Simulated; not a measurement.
The parent structure is BaTiO₃ (space group P4mm, No. 99; a = 3.973 Å, c = 4.112 Å). Axes: x, y, z lie along a, b, c of the conventional cell.

Computed with Kohn–Sham DFT with the r2SCAN functional, run with PAW and 500 eV plane waves, no spin-orbit coupling, earlier PAW set.

Base values:

| Property | Result |
|---|---|
| Smallest direct gap | 2.70 eV |

One thing is altered: biaxial strain +4.12 %, plane normal [001], relaxed out of plane (Cartesian); in-plane vectors clamped, the third vector and the atoms free.

Question: What happens to the in-plane stress?

Answer: The mean in-plane stress (compression positive) amounts to -10.6 GPa.

Question: How does this affect the energy relative to the base?

Answer: The energy increases by 37 meV/atom.

Question: What happens to the ratio −ε⊥/ε∥?

Answer: The ratio −ε⊥/ε∥ is 1.06.

Question: Estimate the effect on the smallest direct gap.

Answer: The smallest direct gap shrinks by 0.40 eV (2.70 eV → 2.30 eV).

The strained cell kept the space group P4mm, so the polarisation could only lie along c. Tensile in-plane strain favours polarisation in the plane, which was not tried; the values hold for the P4mm state alone. Stability against distortions was not tested. All final runs are without spin polarisation.
